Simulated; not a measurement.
Start from MoSi2 (space group P6_222, No. 180; a = 4.613 Å, c = 6.609 Å; a cell from a computed database, its experimental status unchecked). Axes: x lies along a and z along c of the hexagonal cell.

(Cell as relaxed with PBE.)

Levels (PAW, earlier PAW set): PBE (420 eV, spin-orbit coupling left out); r2SCAN (500 eV, without spin-orbit coupling).

Each level relaxes its own structure.

| base | PBE | r2SCAN |
|---|---|---|
| volume per atom | 13.54 Å³ | 13.30 Å³ |
| lattice parameter a | 4.613 Å | 4.585 Å |
| band gap | 0.06 eV | 0.16 eV |

Perturbation: uniaxial stress, 0.5 GPa tension along x; all other stress components relax to zero.

| quantity | PBE | r2SCAN |
|---|---|---|
| electron mass | 0.32 mₑ along x, 0.46 mₑ along y, 0.49 mₑ along z (at M) | ? |
| volume per atom | 13.55 Å³ | ? |
| energy relative to the base (free energy F) | 0.0 meV/atom | ? |
| smallest direct gap | 0.51 eV | ? |

Task: Predict the r2SCAN column.

Result: 
- electron mass, r2SCAN: 0.33 mₑ along x, 0.45 mₑ across (at M)
- volume per atom, r2SCAN: 13.31 Å³
- energy relative to the base (free energy F), r2SCAN: 0.0 meV/atom
- smallest direct gap, r2SCAN: 0.68 eV

PBE's volume per atom lies 0.233 Å³ above r2SCAN's (1.8 %); PBE's smallest direct gap lies 0.17 eV below r2SCAN's; the two agree on the energy relative to the base. Neither level is exact; r2SCAN is the comparison here, not a measurement.

Load acts through the strain it causes; cell and atoms are relaxed under it. Effective masses come from finite differences of ±0.01 Å⁻¹. Beyond what the load breaks, stability against distortions was not tested. The zero or small gap of MoSi2 can change with the level of theory.
